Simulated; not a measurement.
# Ru: response to strain

The parent structure is Ru in the hcp (Mg type) structure (space group P6_3/mmc, No. 194; a = 2.722 Å, c = 4.294 Å; relaxed with 0.1 eV smearing). Axes: x lies along a and z along c of the hexagonal cell.

Strains are applied to the cell and any free atomic positions relax.

The values are results of PBE/PAW, no spin-orbit coupling, not measurements.

Notes on the quantities. energy relative to the base: free energy F; pressure: mean of the normal stresses, compression positive.

```csv
case,energy relative to the base,pressure,shortest interatomic distance
base,0 meV/atom,0.0 GPa,266.1 pm
tensor shear ε_xz = +1.14 %,+4.1 meV/atom,0.2 GPa,263.6 pm
tensor shear ε_xz = +2.00 %,+13 meV/atom,0.5 GPa,261.8 pm
tensor shear ε_xz = +1.71 %,+9.2 meV/atom,0.3 GPa,262.4 pm
tensor shear ε_xz = +0.86 %,+2.3 meV/atom,0.1 GPa,264.2 pm
tensor shear ε_xz = +1.43 %,+6.5 meV/atom,0.2 GPa,263.0 pm
tensor shear ε_xz = +0.29 %,+0.3 meV/atom,0.0 GPa,265.4 pm
tensor shear ε_xz = +0.57 %,+1.0 meV/atom,0.0 GPa,264.8 pm
```

Stability against distortions was not tested. All final runs are without spin polarisation.
